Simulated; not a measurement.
Structure of molten alumina (Al40O60) (periodic cell): The frame is taken from the liquid, at a set temperature of 3000 K (mean kinetic temperature of the stretch 3053 K), run with the CHGNet potential and a short-range wall. O atoms were pushed apart under 1.9 Å during the dynamics, to hinder bonds among them. The volume is set by the preparation, not predicted. It is a model cell: composition and starting density were chosen by hand, and all elements were melted together. The stretch lasted under a few ps.

```yaml
crystal:
  lattice:
    - [10.35581, 0.00000, 0.00000]
    - [0.00000, 10.35581, 0.00000]
    - [0.00000, 0.00000, 10.35581]
  atoms:
    - { symbol: Al, position: [0.37115, 0.11939, 0.23352] }
    - { symbol: Al, position: [0.57273, 0.10139, 0.46646] }
    - { symbol: Al, position: [0.77387, 0.64687, 0.81508] }
    - { symbol: Al, position: [0.94586, 0.74237, 0.30607] }
    - { symbol: Al, position: [0.88689, 0.20747, 0.05037] }
    - { symbol: Al, position: [0.88734, 0.22578, 0.52800] }
    - { symbol: Al, position: [0.57601, 0.89978, 0.79181] }
    - { symbol: Al, position: [0.13211, 0.10142, 0.87244] }
    - { symbol: Al, position: [0.71947, 0.89103, 0.52059] }
    - { symbol: Al, position: [0.54294, 0.35944, 0.41186] }
    - { symbol: Al, position: [0.64128, 0.98905, 0.11546] }
    - { symbol: Al, position: [0.87790, 0.05605, 0.28593] }
    - { symbol: Al, position: [0.77705, 0.12441, 0.79337] }
    - { symbol: Al, position: [0.92132, 0.47229, 0.67846] }
    - { symbol: Al, position: [0.02487, 0.05588, 0.62548] }
    - { symbol: Al, position: [0.31551, 0.96053, 0.94260] }
    - { symbol: Al, position: [0.63045, 0.35794, 0.64489] }
    - { symbol: Al, position: [0.09808, 0.50574, 0.86849] }
    - { symbol: Al, position: [0.25295, 0.72871, 0.79716] }
    - { symbol: Al, position: [0.35094, 0.60379, 0.34530] }
    - { symbol: Al, position: [0.59049, 0.50733, 0.12784] }
    - { symbol: Al, position: [0.75908, 0.70946, 0.10464] }
    - { symbol: Al, position: [0.47314, 0.13775, 0.71152] }
    - { symbol: Al, position: [0.42151, 0.23365, 0.98855] }
    - { symbol: Al, position: [0.14158, 0.34265, 0.09939] }
    - { symbol: Al, position: [0.92928, 0.88382, 0.88320] }
    - { symbol: Al, position: [0.98430, 0.74750, 0.63716] }
    - { symbol: Al, position: [0.19463, 0.76251, 0.46942] }
    - { symbol: Al, position: [0.20689, 0.62385, 0.16421] }
    - { symbol: Al, position: [0.29642, 0.03932, 0.54693] }
    - { symbol: Al, position: [0.34060, 0.35969, 0.56568] }
    - { symbol: Al, position: [0.76743, 0.62563, 0.47108] }
    - { symbol: Al, position: [0.47756, 0.52496, 0.85631] }
    - { symbol: Al, position: [0.12401, 0.91257, 0.13636] }
    - { symbol: Al, position: [0.76388, 0.39791, 0.93724] }
    - { symbol: Al, position: [0.49482, 0.68895, 0.62626] }
    - { symbol: Al, position: [0.08539, 0.19333, 0.31831] }
    - { symbol: Al, position: [0.07540, 0.47515, 0.43908] }
    - { symbol: Al, position: [0.81614, 0.40169, 0.23240] }
    - { symbol: Al, position: [0.46158, 0.80229, 0.10182] }
    - { symbol: O, position: [0.37849, 0.77227, 0.70932] }
    - { symbol: O, position: [0.42557, 0.99347, 0.82605] }
    - { symbol: O, position: [0.90208, 0.40548, 0.51031] }
    - { symbol: O, position: [0.83871, 0.82714, 0.19293] }
    - { symbol: O, position: [0.64455, 0.45428, 0.78757] }
    - { symbol: O, position: [0.50099, 0.18205, 0.33646] }
    - { symbol: O, position: [0.44310, 0.49077, 0.65411] }
    - { symbol: O, position: [0.61955, 0.64280, 0.20495] }
    - { symbol: O, position: [0.36356, 0.65806, 0.16907] }
    - { symbol: O, position: [0.27688, 0.24567, 0.17830] }
    - { symbol: O, position: [0.34732, 0.25035, 0.70924] }
    - { symbol: O, position: [0.06647, 0.64317, 0.51928] }
    - { symbol: O, position: [0.80171, 0.08550, 0.14695] }
    - { symbol: O, position: [0.94484, 0.90035, 0.70217] }
    - { symbol: O, position: [0.70626, 0.23566, 0.52353] }
    - { symbol: O, position: [0.32309, 0.92935, 0.15639] }
    - { symbol: O, position: [0.85103, 0.74555, 0.94249] }
    - { symbol: O, position: [0.17285, 0.32233, 0.48631] }
    - { symbol: O, position: [0.86728, 0.57758, 0.33159] }
    - { symbol: O, position: [0.87370, 0.37836, 0.07378] }
    - { symbol: O, position: [0.05167, 0.06110, 0.20637] }
    - { symbol: O, position: [0.79775, 0.23021, 0.90223] }
    - { symbol: O, position: [0.10340, 0.70533, 0.77943] }
    - { symbol: O, position: [0.08077, 0.84450, 0.34611] }
    - { symbol: O, position: [0.69156, 0.02203, 0.39799] }
    - { symbol: O, position: [0.87399, 0.48928, 0.83807] }
    - { symbol: O, position: [0.63328, 0.47852, 0.50103] }
    - { symbol: O, position: [0.18637, 0.56825, 0.31891] }
    - { symbol: O, position: [0.90992, 0.16917, 0.67913] }
    - { symbol: O, position: [0.98575, 0.07792, 0.89386] }
    - { symbol: O, position: [0.59172, 0.85370, 0.05434] }
    - { symbol: O, position: [0.62866, 0.72220, 0.48468] }
    - { symbol: O, position: [0.67317, 0.40198, 0.24029] }
    - { symbol: O, position: [0.67392, 0.88433, 0.66622] }
    - { symbol: O, position: [0.37096, 0.79833, 0.95206] }
    - { symbol: O, position: [0.30260, 0.14267, 0.93142] }
    - { symbol: O, position: [0.62766, 0.18056, 0.73322] }
    - { symbol: O, position: [0.16344, 0.87709, 0.60788] }
    - { symbol: O, position: [0.05158, 0.35440, 0.26990] }
    - { symbol: O, position: [0.35514, 0.72052, 0.49153] }
    - { symbol: O, position: [0.26860, 0.07206, 0.37088] }
    - { symbol: O, position: [0.49700, 0.39730, 0.00558] }
    - { symbol: O, position: [0.29768, 0.58201, 0.88619] }
    - { symbol: O, position: [0.08783, 0.46399, 0.71941] }
    - { symbol: O, position: [0.42838, 0.45017, 0.31271] }
    - { symbol: O, position: [0.98864, 0.07824, 0.45016] }
    - { symbol: O, position: [0.67449, 0.55008, 0.97779] }
    - { symbol: O, position: [0.87885, 0.63752, 0.69626] }
    - { symbol: O, position: [0.59889, 0.72406, 0.79907] }
    - { symbol: O, position: [0.84780, 0.24170, 0.31118] }
    - { symbol: O, position: [0.14985, 0.93778, 0.94959] }
    - { symbol: O, position: [0.87536, 0.82714, 0.46151] }
    - { symbol: O, position: [0.14174, 0.49410, 0.05921] }
    - { symbol: O, position: [0.05995, 0.75671, 0.12430] }
    - { symbol: O, position: [0.05043, 0.25421, 0.99586] }
    - { symbol: O, position: [0.18341, 0.06904, 0.70519] }
    - { symbol: O, position: [0.46729, 0.01643, 0.57101] }
    - { symbol: O, position: [0.55515, 0.13994, 0.06694] }
    - { symbol: O, position: [0.73204, 0.96714, 0.89221] }
    - { symbol: O, position: [0.49705, 0.29496, 0.55721] }
```

Computed with PBE, scalar-relativistic without spin-orbit coupling (plane waves to 420 eV, PAW). Sampling: the zone centre alone; Fermi-Dirac width 0.1 eV; no spin polarisation.

What static pressure (without the ions' kinetic part) does the frame have on this sampling and cutoff?

0.84 GPa

Give the DFT forces beside those of the CHGNet potential, and the mean absolute difference of the components.


| atom | Fx | Fy | Fz | Fx CHGNet | Fy CHGNet | Fz CHGNet |
|---|---|---|---|---|---|---|
| Al1 | -0.26 | -0.63 | 1.99 | 0.09 | -0.59 | 2.07 |
| Al2 | -0.15 | 4.13 | 0.10 | -0.27 | 3.85 | -0.05 |
| Al3 | -4.39 | -0.26 | 4.52 | -4.14 | -0.30 | 4.38 |
| Al4 | 0.68 | 2.16 | -0.17 | 0.37 | 2.44 | -0.50 |
| Al5 | 1.71 | -1.80 | -1.60 | 1.33 | -1.41 | -1.54 |
| Al6 | -3.96 | 2.26 | -5.39 | -3.62 | 2.23 | -5.10 |
| Al7 | -0.52 | -0.98 | 3.42 | -0.41 | -0.81 | 2.93 |
| Al8 | 5.64 | 2.69 | -0.16 | 5.90 | 2.17 | -0.10 |
| Al9 | 1.58 | -2.16 | -5.53 | 1.63 | -1.48 | -5.29 |
| Al10 | 2.35 | 1.09 | -5.32 | 1.60 | 1.09 | -4.59 |
| Al11 | 4.01 | 7.01 | -1.56 | 3.68 | 7.47 | -0.72 |
| Al12 | 0.25 | 0.76 | 2.45 | 0.43 | -0.24 | 2.51 |
| Al13 | -0.04 | -4.93 | -1.04 | -0.25 | -4.29 | -1.27 |
| Al14 | 2.81 | -1.05 | -0.76 | 1.89 | -0.90 | -0.94 |
| Al15 | 2.08 | -5.08 | 1.31 | 1.73 | -4.61 | 0.89 |
| Al16 | 1.74 | -0.99 | 1.92 | 1.14 | -1.30 | 1.75 |
| Al17 | -0.54 | 0.43 | -1.23 | -0.22 | 0.20 | -1.13 |
| Al18 | 2.32 | 3.11 | 3.60 | 1.80 | 3.25 | 3.24 |
| Al19 | 5.20 | -0.23 | 2.71 | 5.22 | 0.40 | 2.39 |
| Al20 | 3.84 | -1.23 | 0.56 | 3.69 | -1.37 | 0.59 |
| Al21 | -1.90 | -3.95 | 0.09 | -2.00 | -4.18 | 0.18 |
| Al22 | -1.71 | 0.78 | -1.20 | -1.17 | 0.62 | -0.89 |
| Al23 | -3.01 | -0.90 | 0.91 | -2.54 | -0.58 | 0.76 |
| Al24 | 2.94 | 1.36 | 2.70 | 3.10 | 1.23 | 2.60 |
| Al25 | 0.29 | -3.53 | 4.20 | 0.30 | -4.15 | 3.85 |
| Al26 | -0.29 | 3.47 | -1.35 | -0.35 | 2.98 | -1.16 |
| Al27 | 4.29 | 2.67 | -0.89 | 3.98 | 2.52 | -0.85 |
| Al28 | -3.47 | 2.89 | 1.16 | -3.33 | 2.82 | 1.26 |
| Al29 | -5.43 | 0.78 | -4.75 | -5.37 | 0.53 | -4.50 |
| Al30 | -2.93 | -1.70 | 0.02 | -2.97 | -1.50 | -0.23 |
| Al31 | -2.30 | -0.18 | 3.64 | -1.66 | -0.17 | 2.81 |
| Al32 | -2.56 | -1.74 | -1.27 | -1.91 | -1.88 | -1.14 |
| Al33 | -0.95 | -0.48 | -1.18 | -0.53 | -0.59 | -0.85 |
| Al34 | 1.10 | 0.32 | 1.65 | 0.82 | 0.58 | 1.63 |
| Al35 | -0.27 | 0.81 | -1.77 | -0.17 | 0.69 | -1.74 |
| Al36 | -0.07 | -1.19 | -1.36 | 0.07 | -1.09 | -1.27 |
| Al37 | 2.19 | -0.55 | 1.29 | 2.23 | -0.72 | 1.19 |
| Al38 | 0.12 | -1.45 | -0.98 | 0.05 | -1.42 | -0.91 |
| Al39 | 11.48 | -1.83 | 2.30 | 10.85 | -1.48 | 2.02 |
| Al40 | -10.67 | -4.76 | 1.45 | -10.29 | -4.59 | 2.06 |
| O41 | 1.84 | 0.75 | -1.05 | 1.81 | 0.37 | -1.05 |
| O42 | 5.09 | 1.23 | -3.41 | 4.56 | 1.20 | -2.96 |
| O43 | 1.88 | 0.78 | 2.67 | 2.04 | 0.72 | 2.53 |
| O44 | -0.61 | 0.07 | 1.13 | -0.94 | 0.24 | 1.11 |
| O45 | 0.20 | -1.25 | -0.77 | 0.01 | -1.15 | -0.49 |
| O46 | -0.28 | 0.28 | -0.36 | -0.38 | 0.41 | -0.01 |
| O47 | -1.00 | 2.70 | 1.04 | -1.27 | 2.66 | 1.20 |
| O48 | 1.24 | 4.04 | -0.39 | 1.19 | 4.20 | -0.66 |
| O49 | 2.28 | 1.34 | 1.58 | 2.20 | 1.41 | 1.44 |
| O50 | -0.64 | 0.94 | -2.14 | -0.87 | 0.91 | -2.44 |
| O51 | -0.54 | -0.10 | 0.13 | -0.53 | -0.09 | -0.36 |
| O52 | 0.05 | -1.30 | -0.71 | 0.09 | -1.12 | -0.65 |
| O53 | -2.49 | -1.37 | -3.27 | -2.39 | -1.32 | -3.52 |
| O54 | -0.87 | 0.91 | 1.36 | -0.83 | 1.10 | 1.46 |
| O55 | 1.27 | -0.42 | 0.12 | 0.99 | -0.37 | 0.33 |
| O56 | 1.00 | 1.92 | -0.47 | 0.47 | 1.55 | -0.98 |
| O57 | -0.79 | -1.32 | 0.24 | -0.95 | -1.40 | 0.21 |
| O58 | 1.24 | 1.83 | 0.37 | 0.95 | 1.63 | 0.20 |
| O59 | 0.61 | 0.72 | -0.53 | 0.28 | 0.84 | -0.22 |
| O60 | -2.16 | 1.29 | 0.93 | -2.16 | 1.13 | 1.00 |
| O61 | -1.19 | 0.12 | -0.19 | -1.14 | 0.35 | -0.35 |
| O62 | -0.53 | 4.88 | 4.29 | -0.58 | 4.50 | 4.02 |
| O63 | -6.02 | -1.04 | 0.60 | -5.98 | -1.03 | 0.63 |
| O64 | 2.48 | -1.53 | -0.04 | 2.67 | -1.99 | -0.24 |
| O65 | 3.08 | -4.16 | -0.71 | 3.33 | -4.42 | -0.38 |
| O66 | 0.29 | -1.66 | 2.80 | 0.37 | -1.46 | 2.78 |
| O67 | 2.86 | 0.94 | 0.78 | 2.50 | 0.87 | 0.63 |
| O68 | -0.53 | 0.04 | 1.67 | -0.63 | 0.12 | 1.84 |
| O69 | -0.32 | -0.11 | 0.54 | -0.11 | -0.41 | 0.81 |
| O70 | -9.50 | -4.37 | 0.25 | -8.88 | -3.82 | 0.25 |
| O71 | 6.05 | 0.14 | -1.13 | 6.48 | -0.89 | -2.20 |
| O72 | -0.07 | 1.45 | 1.57 | -0.09 | 1.60 | 1.36 |
| O73 | -11.15 | 0.41 | -0.29 | -10.60 | 0.49 | -0.33 |
| O74 | 0.10 | 2.28 | 0.64 | -0.08 | 2.24 | 0.60 |
| O75 | -0.27 | 0.37 | 0.72 | -0.27 | 0.59 | 0.62 |
| O76 | -2.95 | -0.63 | 0.69 | -2.98 | -0.93 | 0.57 |
| O77 | 0.38 | 0.50 | 0.93 | 0.64 | 0.49 | 0.73 |
| O78 | 0.92 | -0.72 | -3.94 | 1.26 | -0.30 | -3.88 |
| O79 | 1.02 | 0.64 | -0.72 | 0.76 | 0.33 | -0.54 |
| O80 | 0.51 | -2.53 | -4.02 | 0.53 | -2.53 | -3.77 |
| O81 | -0.52 | 0.47 | 2.37 | -0.38 | 0.46 | 2.56 |
| O82 | -1.37 | 0.05 | -1.01 | -1.57 | 0.15 | -0.75 |
| O83 | 0.82 | -1.96 | -0.98 | 0.44 | -2.07 | -1.04 |
| O84 | -0.84 | -2.51 | -3.32 | -0.33 | -2.70 | -3.01 |
| O85 | -0.18 | 0.87 | 2.27 | -0.08 | 1.10 | 2.03 |
| O86 | -0.55 | 2.49 | 0.94 | -0.74 | 2.83 | 0.91 |
| O87 | 1.47 | 1.50 | 2.52 | 1.53 | 1.51 | 2.46 |
| O88 | -1.41 | 1.07 | -5.97 | -0.70 | 1.21 | -5.59 |
| O89 | 0.59 | -3.48 | -0.20 | 0.41 | -3.08 | -0.19 |
| O90 | 1.90 | -1.44 | 1.20 | 2.17 | -1.00 | 1.04 |
| O91 | -0.13 | -0.43 | 1.25 | -0.17 | -0.51 | 1.16 |
| O92 | -1.70 | -2.57 | 1.15 | -2.05 | -2.64 | 1.23 |
| O93 | -0.05 | 3.70 | -2.04 | 0.15 | 4.10 | -1.89 |
| O94 | 2.06 | -2.48 | 0.19 | 2.25 | -2.64 | 0.27 |
| O95 | 1.76 | 0.11 | -0.46 | 1.93 | -0.11 | -0.40 |
| O96 | -1.49 | 2.14 | -0.73 | -1.19 | 2.02 | -0.74 |
| O97 | -0.74 | 1.42 | 0.31 | -0.91 | 1.31 | 0.47 |
| O98 | -2.28 | -1.27 | 0.49 | -2.34 | -1.30 | 0.29 |
| O99 | 0.19 | 1.51 | -1.40 | 0.55 | 1.74 | -1.05 |
| O100 | -1.18 | -2.37 | -1.98 | -1.09 | -2.51 | -1.42 |
(forces in eV/Å)
Mean absolute difference 0.224 eV/Å against an r.m.s. DFT component of 2.48 eV/Å.
